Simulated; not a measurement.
The density of states at the Fermi level in a series of structures.

Cell A: Ag (fcc, Fm-3m), 1 atom in the cell, k-point mesh 26×26×26 on the run's own vectors.
Ag has the cubic space group Fm-3m (No. 225), the fcc (Cu type) structure, Pearson symbol cF4. Lattice parameters: a = b = c = 4.1482 Å, α = β = γ = 90.00°. Ag on 4a is coordinated by 12 Ag at 2.933 Å (cuboctahedral). (Neighbours: up to the widest gap in distance over summed covalent radii, below 1.35, at either atom.)
(The calculation used a cell of 1 atom; values per cell refer to that cell.)

Cell B: Al (fcc, Fm-3m), 1 atom in the cell, k-point mesh 26×26×26 on the run's own vectors.
```
CELL_PARAMETERS angstrom
      0.00000     2.02044     2.02044
      2.02044     0.00000     2.02044
      2.02044     2.02044     0.00000
ATOMIC_POSITIONS crystal
  Al 0.00000 0.00000 0.00000
```

Computed with an electronic-structure code (plane waves, PAW), its PAW set soft_1, cutoff 420 eV. The structures are at rest with PBE. Neutral cells; Fermi-Dirac smearing of at most 0.10 eV in the solids, energies taken to zero width. The runs are scalar-relativistic, without spin-orbit coupling. A dispersion term ran beside these levels; it doesn't touch the electrons. Both spins, broadened by a Gaussian of 0.2 eV on the run's mesh.

Problem. Give the density of states at the Fermi level (states/eV per atom) at the level PBE, cell by cell.

Solution. 
```csv
system,PBE
A,0.26
B,0.38
```

With PBE the value of B exceeds that of A by 0.12 states/eV per atom.

The program is a first-principles code.
